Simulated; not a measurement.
## KMgF3: pressure series

Take KMgF$_{3}$ in the cubic perovskite structure (space group Pm-3m, No. 221) as the base.

KMgF₃ is modelled in the cubic space group Pm-3m (No. 221), the cubic perovskite structure, Pearson symbol cP5. Cell: a = 4.054 Å, b = 4.054 Å, c = 4.054 Å, α = 90.00°, β = 90.00°, γ = 90.00°. K on 1b is surrounded by 12 F at 2.867 Å (cuboctahedral). Mg on 1a is surrounded by 6 F at 2.027 Å (octahedral). F on 3d sees 2 Mg at 2.027 Å and 4 K at 2.867 Å (octahedral). (Neighbours: up to the widest gap in distance over summed covalent radii, below 1.35, at either atom; cation-cation and far metal-metal contacts left out.)

Cell and atoms are relaxed at each pressure.

Levels (PAW): PBE (420 eV, without spin-orbit coupling); PBEsol (420 eV, no spin-orbit coupling).

The base cell above is that of PBE; each level relaxes its own structures.

| case | smallest direct gap, PBE | smallest direct gap, PBEsol |
|---|---|---|
| pressure −2 GPa | 7.05 eV | 7.23 eV |
| pressure −1 GPa | 7.17 eV | 7.34 eV |
| pressure 0.3 GPa | 7.31 eV | 7.47 eV |
| pressure 0.7 GPa | 7.35 eV | 7.51 eV |
| pressure 1.5 GPa | 7.44 eV | 7.58 eV |
| pressure 3 GPa | 7.58 eV | 7.72 eV |
| pressure 5 GPa | 7.76 eV | 7.89 eV |
| pressure 7.5 GPa | 7.97 eV | 8.09 eV |
| pressure 10 GPa | 8.17 eV | 8.28 eV |

PBE lies below PBEsol in every row, by 0.11 eV to 0.18 eV. They put the cases in the same order.

Load acts through the strain it causes; cell and atoms are relaxed under it. Stability against distortions was not tested. No other phases were tried under pressure.
